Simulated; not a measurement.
What Pd on a Pb site, symmetric start (arrangement A) does to PbS

Consider a 16-atom supercell of PbS in the rock salt structure (space group Fm-3m, No. 225; a = 6.009 Å) at its relaxed geometry.

Perturbation: one Pb atom is replaced by Pd, atoms relaxed at fixed cell.

Calculations: PBE (plane waves to 420 eV, PAW, no spin-orbit coupling). Settings: 4×4×4 k-points, 0.01 eV Fermi–Dirac smearing.

```json
[
 {"quantity": "pressure", "base": "0.0 GPa", "changed": "-2.9 GPa", "shift": "-2.9 GPa"},
 {"quantity": "energy gained by relaxation", "base": "–", "changed": "0.21 eV", "shift": "–"},
 {"quantity": "largest displacement of a host atom from its site in the perfect cell", "base": "–", "changed": "0.19 Å", "shift": "–"}
]
```

Cost of the whole job for the changed cell (relaxation, final SCF and bands): roughly 4 core-minutes.

Other magnetic orders, which the real material may have, were not ruled out. In so small a cell the defect repeats every few ångströms: this is an ordered compound, not a dilute defect. A case with no gap was solved on a k-mesh chosen for an insulator, which is coarse for it. The defect started on the symmetric site and kept its symmetry, so it may sit on a saddle. The defect cell is spin-polarised and ends with 1.3 μB, a fractional moment that hangs on the mesh and smearing.

The program is an electronic-structure code.
